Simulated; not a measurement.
**The (115) surface of silicon, from a spin-polarised start, 2 pairs of surface atoms bonded, H on all but both atoms of one pair (paired Si at depth 0.0 Å) (bottom of the slab: built like the top, H on every dangling bond, free)**

These are PBE (plane waves to 420 eV, PAW) values and carry that method's errors.

Model: 58-atom slab, 14.1 Å thick at the start with caps and adatoms, 4x3x1 mesh, Fermi-Dirac 0.025 eV, dipole correction, 8 atoms held, the rest relaxed; no symmetry held; spin-polarised from one start with parallel moments (other orders not tried), no spin-orbit, no U. The starting moment vanished. In PBE it lies 0.01 eV a 1x1 cell over the lowest computed structure of the same composition (2 pairs of surface atoms bonded, H on all but both atoms of one pair (paired Si at depth 1.1 Å), spin-polarised start).

The gap of the slab on its k-mesh is 0.80 eV and the highest filled level below the top vacuum level comes out as 5.02 eV. The energy released by relaxation is 2.27 eV and the magnetic moment of the cell comes out as 0.00 μB. The cost is very roughly 80 core-minutes.
